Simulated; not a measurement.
The parent structure is CdI2 in the CdI2 type structure (space group P-3m1, No. 164; layered, stacked along the Cartesian z axis).

```xyz
3
Lattice="4.2422 0.0000 0.0000 -2.1211 3.6738 0.0000 0.0000 0.0000 6.8225" Properties=species:S:1:pos:R:3 pbc="T T T"
Cd     0.0000     0.0000     0.0000
I      0.0000     2.4492     1.7302
I      2.1211     1.2246     5.0923
```

Cartesian axes are those of the cell as printed.

All numbers come from plane-wave PAW DFT at the PBE-D3(BJ) level (unnamed code 420 eV), no SOC.

Perturbation: every lattice vector is shortened by 3.00 %; the atoms relax in the strained cell.

Q: Predict the stress tensor and what it implies for the stiffness.

A: Stress of the strained cell less that of the base (GPa, compression positive):
```
   2.53    0.00    0.00
   0.00    2.53    0.00
   0.00    0.00    1.83
```

Then B = −ΔP/(ΔV/V₀) with ΔV/V₀ = -0.0873 gives secant stiffness values (nonlinear terms included at this strain): B (at held cell shape, above the free-shape value) ≈ 26 GPa.

As a check, the harmonic strain energy −½ V₀ Δσ:ε is 23 meV/atom; the computed energy rise is 20 meV/atom.

Stability against distortions was not tested.
